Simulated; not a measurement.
System: L1₂ (Cu3Au-type) Pd3Fe. Method: PBE (PAW).

Settings: plane-wave cutoff 520 eV, 14×14×14 k mesh, Fermi–Dirac smearing 0.05 eV, spin-polarised with parallel moments, scalar-relativistic PAW data made under PBE.

The cell has the measured lattice: a = b = c = 3.849 Å, α = β = γ = 90.00°.

Q: Estimate the magnetic moment (largest site, within a sphere) that the calculation returns.

A: 
- magnetic moment (largest site, within a sphere) = 3.30 μB

The run finds no gap.

Note: cell and atoms aren't relaxed at this level (pressure 5.8 GPa).

Moments are spin moments.

Computed values are for the static lattice.
